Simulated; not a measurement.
## CdS under a change: uniaxial strain ε_yy = +0.73 %

The reference is CdS in the zinc blende structure (space group F-43m, No. 216; a = 5.9271 Å). Axes: x, y, z lie along the cube axes.

It is then changed as follows: uniaxial strain ε_yy = +0.73 %, all other strain components held at zero, atoms relaxed at fixed cell.

Method: PBE, scalar-relativistic without spin-orbit coupling, earlier PAW set. k-mesh 10×10×10 (Γ-centred); smearing 0.05 eV (Fermi–Dirac).

```json
[
 {"quantity": "volume per atom", "base": "26.03 Å³", "changed": "26.22 Å³", "shift": "+0.19 Å³"},
 {"quantity": "space group", "base": "F-43m (No. 216)", "changed": "I-4m2 (No. 119)", "shift": "–"},
 {"quantity": "shortest interatomic distance", "base": "2.567 Å", "changed": "2.573 Å", "shift": "+0.006 Å"},
 {"quantity": "energy relative to the base (free energy F)", "base": "0 meV/atom", "changed": "+0.3 meV/atom", "shift": "+0.3 meV/atom"},
 {"quantity": "pressure (mean of the normal stresses, compression positive)", "base": "0.00 GPa", "changed": "-0.38 GPa", "shift": "-0.38 GPa"},
 {"quantity": "band gap", "base": "1.04 eV", "changed": "1.02 eV", "shift": "-0.02 eV"},
 {"quantity": "gap character", "base": "direct at Γ", "changed": "direct at Γ", "shift": "–"},
 {"quantity": "electron mass", "base": "0.12 mₑ (at Γ)", "changed": "0.12 mₑ (at Γ)", "shift": "–"},
 {"quantity": "valence-band top at Γ (three highest levels, from the VBM)", "base": "0.00, 0.00, 0.00 eV", "changed": "0.00, 0.00, -0.02 eV", "shift": "–"},
 {"quantity": "stress (xx, yy, zz, yz, xz, xy; compression positive)", "base": "–", "changed": "(-0.33, -0.48, -0.33, 0.00, 0.00, 0.00) GPa", "shift": "–"}
]
```

Final structure:

```
CELL_PARAMETERS angstrom
      0.00000     2.98518     2.96355
      2.96355     0.00000     2.96355
      2.96355     2.98518     0.00000
ATOMIC_POSITIONS crystal
  S  0.75000 0.75000 0.75000
  Cd 0.00000 0.00000 0.00000
```

Masses are band curvatures over ±0.01 Å⁻¹ around the edge. Whether these cells are dynamically stable was not tested. k-point labels follow each cell's own Brillouin zone.
